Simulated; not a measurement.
Start of a relaxation of (Hf,Ce)O2 alloy cell CeHfO4 (tetragonal zirconia type start), prepared with a machine-learned potential:

```yaml
crystal:
  lattice:
    - [3.78325, 3.72439, 0.02364]
    - [-3.78489, 3.72599, -0.00050]
    - [0.03475, 0.03319, 10.85426]
  atoms:
    - { symbol: Hf, position: [0.50667, 0.98634, 0.25483] }
    - { symbol: Hf, position: [0.49529, 0.98759, 0.75426] }
    - { symbol: Ce, position: [0.00963, 0.49650, 0.24721] }
    - { symbol: Ce, position: [0.99697, 0.49521, 0.74741] }
    - { symbol: Ce, position: [0.00222, 0.00382, 0.00120] }
    - { symbol: Hf, position: [0.00285, 0.98700, 0.49196] }
    - { symbol: Hf, position: [0.50326, 0.51565, 0.99214] }
    - { symbol: Ce, position: [0.50436, 0.49605, 0.50127] }
    - { symbol: O, position: [0.26332, 0.79639, 0.14361] }
    - { symbol: O, position: [0.28967, 0.75773, 0.64377] }
    - { symbol: O, position: [0.75806, 0.19712, 0.15537] }
    - { symbol: O, position: [0.69052, 0.25156, 0.65500] }
    - { symbol: O, position: [0.24063, 0.76500, 0.39185] }
    - { symbol: O, position: [0.25616, 0.72403, 0.89174] }
    - { symbol: O, position: [0.79964, 0.25443, 0.40343] }
    - { symbol: O, position: [0.74568, 0.28351, 0.90302] }
    - { symbol: O, position: [0.25768, 0.30084, 0.09305] }
    - { symbol: O, position: [0.19477, 0.24990, 0.59312] }
    - { symbol: O, position: [0.74818, 0.70238, 0.10409] }
    - { symbol: O, position: [0.79194, 0.75957, 0.60414] }
    - { symbol: O, position: [0.30327, 0.25142, 0.34451] }
    - { symbol: O, position: [0.25381, 0.21688, 0.84599] }
    - { symbol: O, position: [0.74056, 0.76791, 0.35689] }
    - { symbol: O, position: [0.73721, 0.77966, 0.85609] }
```

Level of theory: PBE (plane waves to 420 eV, PAW). Scalar-relativistic, without spin–orbit coupling; the runs are not spin-polarised; cerium has no Hubbard term. Its k-point mesh 5×5×2, Fermi–Dirac width 0.01 eV.

Held fixed: nothing of the cell; free forces relaxed under 0.03 eV/Å.

Problem. What does it relax into, and how much energy is released?

Solution. The energy falls by 0.237 eV, and the end has space group Cc.

```yaml
crystal:
  lattice:
    - [3.95572, 3.59061, 0.00063]
    - [-3.95586, 3.59055, 0.00032]
    - [0.00160, -0.00089, 11.03056]
  atoms:
    - { symbol: Hf, position: [0.50388, 0.00103, 0.27420] }
    - { symbol: Hf, position: [0.50389, 0.00108, 0.77419] }
    - { symbol: Ce, position: [0.00396, 0.50102, 0.23999] }
    - { symbol: Ce, position: [0.00379, 0.50119, 0.73999] }
    - { symbol: Ce, position: [0.00394, 0.00102, 0.00786] }
    - { symbol: Hf, position: [0.00382, 0.00112, 0.47292] }
    - { symbol: Hf, position: [0.50387, 0.50107, 0.97292] }
    - { symbol: Ce, position: [0.50381, 0.50122, 0.50785] }
    - { symbol: O, position: [0.24910, 0.82573, 0.15611] }
    - { symbol: O, position: [0.32839, 0.74643, 0.65609] }
    - { symbol: O, position: [0.75910, 0.17604, 0.15620] }
    - { symbol: O, position: [0.67875, 0.25642, 0.65622] }
    - { symbol: O, position: [0.25045, 0.76283, 0.39936] }
    - { symbol: O, position: [0.26561, 0.74765, 0.89935] }
    - { symbol: O, position: [0.75720, 0.23934, 0.39941] }
    - { symbol: O, position: [0.74212, 0.25441, 0.89940] }
    - { symbol: O, position: [0.24994, 0.32779, 0.09168] }
    - { symbol: O, position: [0.17667, 0.25556, 0.59158] }
    - { symbol: O, position: [0.75816, 0.67397, 0.09163] }
    - { symbol: O, position: [0.83047, 0.74733, 0.59172] }
    - { symbol: O, position: [0.26370, 0.24259, 0.34930] }
    - { symbol: O, position: [0.26233, 0.24125, 0.84931] }
    - { symbol: O, position: [0.74408, 0.75955, 0.34934] }
    - { symbol: O, position: [0.74537, 0.76088, 0.84933] }
```
